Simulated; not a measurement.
The starting structures come from a database of crystals and need not be the phases stable at ambient conditions.

The decay constant κ of evanescent states in the gap governs leakage through a thin film.

Input:

```
Ba2FN
1.0
    4.02164     0.00000     0.00000
    0.00000    20.02531     0.00000
    2.01082     6.67510     1.16095
Ba N F
2 1 1
Cartesian
  0.00000   4.85335   0.00000
  0.00000  15.17196   0.00000
  0.00000  10.01265   0.00000
  0.00000   0.00000   0.00000
```

Space group of this cell: R-3m. The cell is taken as given; by r2SCAN its mean pressure is -1.1 GPa.

Transport runs along the normal of the first two printed cell vectors, the (100) plane of the conventional cell.

The gap is the functional's own. No spin-orbit coupling. Mid-gap values are interpolated on the energy grid.

Question: Predict the band gap and the smallest decay constant κ at mid-gap from the program with r2SCAN.

Answer: Gap 1.23 eV on a 26×26×26 mesh; κ = 0.26 1/Å, at the zone centre.
